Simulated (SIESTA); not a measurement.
Checking a run of SIESTA on a (001) slab of Lu (cut from a parent of space group no. 194; 4 atoms in the cell). The aim is a self-consistent single point with DFT, GGA PBE, numerical atomic orbitals TZP, PseudoDojo PBE standard norm-conserving potentials (rewritten from UPF to PSML).

Cell that was meant: a = 3.4565 Å, b = 3.4565 Å, c = 24.1692 Å, α = 90.00°, β = 90.00°, γ = 120.00°.

Part of the input:

```
# files in the folder: Lu.psml (PseudoDojo PBE standard)
SystemName  lu
SystemLabel lu

NumberOfAtoms                4
[...]
    -3.265904057    5.656711851    0.000000000
     0.000000000    0.000000000   45.673168651
%endblock LatticeVectors
AtomicCoordinatesFormat      Fractional
%block AtomicCoordinatesAndAtomicSpecies
    -0.000003266    3.771143119   20.263723389  1
     3.265907323    1.885568731   15.117818824  1
```

Output, abridged:

```
reinit: Reading from file input.fdf

reinit: System Name: lu
reinit: System Label: lu

   [... lines left out ...]

outcell: Cell vector modules (Ang)   :    3.456484    3.456484   24.169200
outcell: Cell angles (23,13,12) (deg):     90.0000     90.0000    120.0000
outcell: Cell volume (Ang**3)        :    250.0702
new_DM -- step:     1
Initializing Density Matrix...

Attempting to read DM from file... Failed...
DM filled with atomic data:

InitMesh: MESH = 40 x 40 x 300 = 480000
InitMesh: Mesh cutoff (required, used) =   400.000   425.814 Ry

stepf: Methfessel-Paxton step function
       Using Hermite-Gauss polynomials of order  0
        iscf     Eharris(eV)        E_KS(eV)     FreeEng(eV)     dDmax    Ef(eV) dHmax(eV)
   scf:    1   -26796.386867   -26815.409267   -26815.464922  2.508858 -3.391116 11.222040
   scf:    2   -26692.386989   -26784.970858   -26785.057757  0.200604 -3.047539 40.071320
   scf:    3   -26822.133998   -26820.368908   -26820.428418  0.092597 -3.158159  5.009708
   scf:    4   -26691.416116   -26777.485202   -26777.574272  0.587174 -3.227819 39.573109
   scf:    5   -26638.503255   -26714.693677   -26714.752152  0.159438 -3.063794 62.242484
   [... 19 lines left out ...]
   scf:   25   -26821.599018   -26821.599018   -26821.672434  0.000012 -3.438096  0.000517
   scf:   26   -26821.599017   -26821.599018   -26821.672434  0.000010 -3.438079  0.000768
   scf:   27   -26821.599021   -26821.599019   -26821.672434  0.000018 -3.438083  0.000923
   scf:   28   -26821.599019   -26821.599019   -26821.672434  0.000005 -3.438067  0.000497
SCF Convergence by DM+H criterion
max |DM_out - DM_in|         :     0.0000046431
max |H_out - H_in|      (eV) :     0.0004974468
SCF cycle converged after 28 iterations

Using DM_out to compute the final energy and forces

siesta: E_KS(eV) =           -26821.5990

siesta: E_KS - E_eggbox =    -26821.5990

siesta: Atomic forces (eV/Ang):
     1   -0.235266   -0.119694    0.006528
     2    0.070296    0.035474    0.630496
     3   -0.069975   -0.035568   -0.630147
     4    0.235850    0.119131   -0.007263
   Tot    0.000906   -0.000657   -0.000386
   Max    0.630496
   Res    0.280856    sqrt( Sum f_i^2 / 3N )
   Max    0.630496    constrained

Stress tensor Voigt[x,y,z,yz,xz,xy] (kbar):       28.00       30.04       42.54       -0.23       -0.60       -1.13
   [... lines left out ...]
siesta: FreeEng =    -26821.672434
   [... lines left out ...]
siesta:    -0.000707    0.018749   -0.000146
siesta:    -0.000377   -0.000146    0.026553

siesta: Cell volume =        250.070243 Ang**3

siesta: Pressure (static):
siesta:                Solid            Molecule  Units
siesta:          -0.00022791          0.00314698  Ry/Bohr**3
siesta:          -0.02092558          0.28894202  eV/Ang**3
siesta:         -33.52646744        462.93615786  kBar
```

### Question
Is anything amiss in this input, and did it matter?

### Answer
The run is not sound. The fault is fractional and Cartesian coordinates mixed up. The same three numbers mean different points as fractional and as Cartesian coordinates. To fix it, make label and numbers agree, by changing either. The run converged in 28 iterations without an error; against the sound input the free energy goes up by 435 meV/atom and the largest force goes from 0.113 to 0.635 eV/Å.

The sound input it was made from differs as follows (other fixes are possible):
```diff
-SystemName  lu
+SystemName  Lu
-AtomicCoordinatesFormat      Fractional
+AtomicCoordinatesFormat      Bohr
```

With that input, the run converged in 25 iterations: free energy E − TS -26823.4141 eV; Fermi level (on the code's own zero) -3.55 eV; pressure averaged over the cell with its vacuum -0.81 GPa; largest force (vector length) 0.113 eV/Å (DFT, GGA PBE, numerical atomic orbitals TZP, PseudoDojo PBE standard norm-conserving potentials (rewritten from UPF to PSML)).

On the sound input: the starting cell comes from a database of computed structures (which also holds hypothetical and non-ambient phases and stackings), without a prior relaxation at this level. The slab is cut from that crystal, and its faces are unrelaxed. Its lattice was rescaled in the plane by a random factor within 2.5 % of one. Values carry the incompleteness of an atom-centred basis.
